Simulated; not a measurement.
Band offset of Si/AlP (110) on Si by the potential line-up, from a (110) superlattice of 10 layers of Si and 10 of AlP (both in the zinc blende type), in-plane lattice that of Si; the cell holds Si20Al10P10. Offsets are the edge of AlP less that of Si.

Levels used, each named beside its values: PBE (plane waves to 420 eV, PAW); HSE06 (plane waves to 420 eV, PAW). Geometries and values that name no level are of the first. No spin–orbit coupling; PBE gaps are too small against experiment. Its k-point mesh 6×5×1, Fermi–Dirac width 0.01 eV. HSE06 ran on meshes of its own (5×4×5); its edges and gaps are taken over the mesh and over extra points off it, mostly where PBE has its edges.

```tsv
quantity (eV)	Si	AlP
valence edge over the bulk's mean potential (HSE06)	4.333	2.288
conduction edge over the same (HSE06)	5.494	4.527
```

In the superlattice the mean electrostatic potential energy in AlP lies +1.031 eV against that in Si (PBE).

### Question
Work out the offsets.

### Answer
Valence: 2.288 − (4.333) + (+1.031) = -1.01 eV. Conduction: 4.527 − (5.494) + (+1.031) = +0.06 eV.
